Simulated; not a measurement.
Start of a relaxation of tetragonal WSi2 (0 0 1) on antifluorite Mg2Si (0 0 1) (film strained to the substrate, started from cuts of the bulks and a machine-learned relaxation; slabs Mg10Si6 and W8Si16, which can lie off the formulas), prepared with a machine-learned potential:

```yaml
crystal:
  lattice:
    - [4.49948, 0.00000, -0.02289]
    - [0.00000, 4.49948, -0.03154]
    - [-0.55297, 1.25688, 33.83733]
  atoms:
    - { symbol: Mg, position: [0.43436, 0.01910, 0.06737] }
    - { symbol: Mg, position: [0.91195, 0.49777, 0.06727] }
    - { symbol: Mg, position: [0.51742, 0.91817, 0.25631] }
    - { symbol: Mg, position: [0.01742, 0.42181, 0.25612] }
    - { symbol: Mg, position: [0.99780, 0.44488, 0.16149] }
    - { symbol: Mg, position: [0.48628, 0.93788, 0.16190] }
    - { symbol: Mg, position: [0.52483, 0.92665, 0.44388] }
    - { symbol: Mg, position: [0.02654, 0.43779, 0.44397] }
    - { symbol: Mg, position: [0.02175, 0.41520, 0.35058] }
    - { symbol: Mg, position: [0.52641, 0.92715, 0.35028] }
    - { symbol: Si, position: [0.95971, 0.97083, 0.11581] }
    - { symbol: Si, position: [0.39261, 0.54125, 0.02021] }
    - { symbol: Si, position: [0.01945, 0.92139, 0.30261] }
    - { symbol: Si, position: [0.50424, 0.43057, 0.20962] }
    - { symbol: Si, position: [0.03425, 0.93065, 0.48539] }
    - { symbol: Si, position: [0.52264, 0.42880, 0.39541] }
    - { symbol: W, position: [0.83475, 0.15485, 0.70366] }
    - { symbol: W, position: [0.30386, 0.66140, 0.70369] }
    - { symbol: Si, position: [0.80488, 0.64484, 0.74314] }
    - { symbol: Si, position: [0.34568, 0.15468, 0.74308] }
    - { symbol: Si, position: [0.83028, 0.15282, 0.54480] }
    - { symbol: Si, position: [0.25743, 0.72596, 0.54551] }
    - { symbol: W, position: [0.77403, 0.65499, 0.58606] }
    - { symbol: W, position: [0.32694, 0.20720, 0.58563] }
    - { symbol: Si, position: [0.83663, 0.14552, 0.62379] }
    - { symbol: Si, position: [0.27679, 0.70091, 0.62405] }
    - { symbol: Si, position: [0.79497, 0.65820, 0.66372] }
    - { symbol: Si, position: [0.33008, 0.17451, 0.66361] }
    - { symbol: W, position: [0.88435, 0.09024, 0.94075] }
    - { symbol: W, position: [0.34870, 0.59486, 0.94012] }
    - { symbol: Si, position: [0.85897, 0.58161, 0.98175] }
    - { symbol: Si, position: [0.40011, 0.07977, 0.98201] }
    - { symbol: Si, position: [0.85553, 0.13488, 0.78291] }
    - { symbol: Si, position: [0.30873, 0.64540, 0.78256] }
    - { symbol: W, position: [0.82232, 0.62591, 0.82249] }
    - { symbol: W, position: [0.35898, 0.13207, 0.82240] }
    - { symbol: Si, position: [0.86917, 0.11390, 0.86288] }
    - { symbol: Si, position: [0.32600, 0.62314, 0.86143] }
    - { symbol: Si, position: [0.83887, 0.59906, 0.90249] }
    - { symbol: Si, position: [0.38120, 0.10565, 0.90251] }
```

Method: PBE (plane waves to 420 eV, PAW). Spin–orbit coupling is left out; the runs are not spin-polarised. Its k-point mesh 6×6×1, Fermi–Dirac width 0.05 eV.

Held fixed: cell quantities a, b, gamma; free forces relaxed under 0.04 eV/Å.

What does it relax into, and how much energy is released?

The energy falls by 1.012 eV, and the end has space group P1.

```yaml
crystal:
  lattice:
    - [4.49927, -0.00016, -0.04945]
    - [0.00007, 4.49953, -0.02265]
    - [-0.75446, 1.32136, 33.49677]
  atoms:
    - { symbol: Mg, position: [0.42348, 0.03604, 0.06495] }
    - { symbol: Mg, position: [0.92323, 0.53556, 0.06494] }
    - { symbol: Mg, position: [0.47111, 0.98614, 0.25450] }
    - { symbol: Mg, position: [0.97123, 0.48622, 0.25450] }
    - { symbol: Mg, position: [0.94755, 0.51056, 0.15968] }
    - { symbol: Mg, position: [0.44758, 0.01055, 0.15968] }
    - { symbol: Mg, position: [0.51537, 0.93920, 0.44492] }
    - { symbol: Mg, position: [0.01634, 0.43979, 0.44491] }
    - { symbol: Mg, position: [0.99400, 0.46225, 0.34949] }
    - { symbol: Mg, position: [0.49445, 0.96246, 0.34950] }
    - { symbol: Si, position: [0.93546, 0.02317, 0.11213] }
    - { symbol: Si, position: [0.41132, 0.54850, 0.01856] }
    - { symbol: Si, position: [0.98270, 0.97435, 0.30192] }
    - { symbol: Si, position: [0.45926, 0.49851, 0.20687] }
    - { symbol: Si, position: [0.02629, 0.92886, 0.49008] }
    - { symbol: Si, position: [0.50535, 0.45075, 0.39724] }
    - { symbol: W, position: [0.83334, 0.12877, 0.70424] }
    - { symbol: W, position: [0.33191, 0.63018, 0.70430] }
    - { symbol: Si, position: [0.84196, 0.61895, 0.74362] }
    - { symbol: Si, position: [0.34292, 0.11989, 0.74362] }
    - { symbol: Si, position: [0.80896, 0.15445, 0.54656] }
    - { symbol: Si, position: [0.27871, 0.68466, 0.54665] }
    - { symbol: W, position: [0.79669, 0.65247, 0.58713] }
    - { symbol: W, position: [0.31048, 0.16624, 0.58713] }
    - { symbol: Si, position: [0.81781, 0.14496, 0.62533] }
    - { symbol: Si, position: [0.30846, 0.65429, 0.62537] }
    - { symbol: Si, position: [0.82085, 0.63769, 0.66478] }
    - { symbol: Si, position: [0.32469, 0.14151, 0.66478] }
    - { symbol: W, position: [0.89177, 0.06873, 0.94079] }
    - { symbol: W, position: [0.39184, 0.56857, 0.94051] }
    - { symbol: Si, position: [0.90209, 0.55845, 0.98167] }
    - { symbol: Si, position: [0.40194, 0.05803, 0.98167] }
    - { symbol: Si, position: [0.85267, 0.10892, 0.78361] }
    - { symbol: Si, position: [0.35223, 0.60936, 0.78357] }
    - { symbol: W, position: [0.86206, 0.59904, 0.82246] }
    - { symbol: W, position: [0.36227, 0.09925, 0.82247] }
    - { symbol: Si, position: [0.87230, 0.08874, 0.86278] }
    - { symbol: Si, position: [0.37203, 0.58899, 0.86205] }
    - { symbol: Si, position: [0.88219, 0.57872, 0.90214] }
    - { symbol: Si, position: [0.38205, 0.07853, 0.90213] }
```
